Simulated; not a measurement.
Take Rh in the fcc (Cu type) structure (space group Fm-3m, No. 225; a = 3.8320 Å; relaxed with 0.1 eV smearing) as the base. Axes: x, y, z lie along the cube axes.

Calculations: PBE (plane waves to 420 eV, PAW, without spin-orbit coupling).

Strains are applied to the cell and any free atomic positions relax.

One change was made to it. Results:

```json
[
 {"quantity": "shortest interatomic distance", "base": "2.710 Å", "after": "2.689 Å"},
 {"quantity": "energy relative to the base (free energy F)", "base": "0 meV/atom", "after": "+4.1 meV/atom"},
 {"quantity": "pressure (mean of the normal stresses, compression positive)", "base": "0.0 GPa", "after": "4.0 GPa"}
]
```

Q: Which of these changes matches the shifts?
A) uniaxial strain ε_zz = −1.50 %
B) uniaxial strain ε_zz = +3.00 %
C) uniaxial strain ε_zz = −2.50 %
D) uniaxial strain ε_zz = −2.00 %
E) uniaxial strain ε_zz = −0.50 %

A: A, uniaxial strain ε_zz = −1.50 %. For comparison, the energy relative to the base in the other runs: uniaxial strain ε_zz = −2.00 % gives +7.4 meV/atom; uniaxial strain ε_zz = −2.50 % gives +12 meV/atom; uniaxial strain ε_zz = +3.00 % gives +15 meV/atom; uniaxial strain ε_zz = −0.50 % gives +0.5 meV/atom.

Whether these cells are dynamically stable was not tested. The final runs are not spin-polarised. Rh lies near a magnetic instability that expansion can trigger; it was not tested.

The program is a first-principles code.
